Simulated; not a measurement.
## Rock-salt VN (cubic form, which distorts at low temperature): LA phonon frequency at L by level of theory

No measured value is used here.

```json
[
 {"level (code)": "LDA", "value (cm⁻¹)": "[?]", "cell (Å³/atom)": "8.26"},
 {"level (code)": "PBE", "value (cm⁻¹)": "214", "cell (Å³/atom)": "8.72"},
 {"level (code)": "PBEsol", "value (cm⁻¹)": "227", "cell (Å³/atom)": "8.45"}
]
```

**Question.** What belongs in the gaps?

**Answer.** 
- LDA, value (cm⁻¹): 237

The crystal itself was run without spin with LDA, PBE, PBEsol; a magnetic state was not tried in these runs. LDA, PBE, PBEsol: symmetry holds this phase in the static calculation, where it need not be a minimum. Each level is taken at its own relaxed cell. Cutoffs differ between the levels. The program's density-functional and Hartree–Fock values are scalar-relativistic unless marked +SOC, with PAW data made under PBE.
